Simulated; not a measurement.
KF in the rock salt type, held in plane at the (001) lattices of the compounds named, all in the rock salt type too (for CdS a high-pressure form), and relaxed along the normal at PBE; tensile side. Left out are strains over 5 %, unequal in-plane strains and gaps under 0.1 eV.

Methods: PBE (plane waves to 420 eV, PAW); HSE06 (plane waves to 420 eV, PAW). Geometries and values that name no level are of the first. Scalar-relativistic, without spin–orbit coupling; PBE gaps are too small against experiment. HSE06 ran on meshes of its own (5×5×4); its edges and gaps are taken over the mesh and over extra points off it, mostly where PBE has its edges.

| in-plane lattice of | in-plane strain (%) | HSE06 gap (eV) |
|---|---|---|
| ScAs | 1.190 | 7.83 |
| CdS | 1.390 | 7.82 |
| MgSe | 1.620 | withheld |
| LiBr | 1.660 | 7.79 |
| BaO | 2.840 | 7.68 |
| AgCl | 3.540 | 7.62 |

Question: Fit y = a + b x to the rows shown by least squares, with x the second column and y the third, and predict the withheld row.

Answer: The fit gives a = 7.942 and b = -0.0914, with a root-mean-square miss of 0.003 on the rows shown. At x = 1.620 it predicts 7.79; the run gives 7.79, a miss of 0.00.
